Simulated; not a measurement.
Base system: As in the A7 type structure (space group R-3m, No. 166; a = 3.746 Å, c = 9.754 Å (hexagonal axes); layered).

Method: PBEsol-D3(BJ)/PAW, no spin-orbit coupling, earlier PAW set.

Before the change:

```
Quantity            Value
---------------  --------
Volume per atom  19.75 Å³
c/a ratio           2.604
```

Now apply this change: full substitution As → H, then cell and atoms are relaxed from the As structure, without spin polarisation; the space group stays R-3m and no H2 molecules form.

**Question.** Predict the new volume per atom and c/a ratio.

**Answer.** The volume per atom drops by 15.85 Å³, from 19.75 Å³ to 3.90 Å³; the c/a ratio rises by 0.697 (2.604 → 3.301).

No phonon test of stability was made. As relaxed here, H is a hypothetical phase, not in the database extracts checked. The buckled layers of the A7 type flattened into honeycomb sheets, in which each H has three neighbours at 1.16 Å. Real hydrogen consists of H2 molecules, so this volume says nothing about solid hydrogen at ambient pressure.
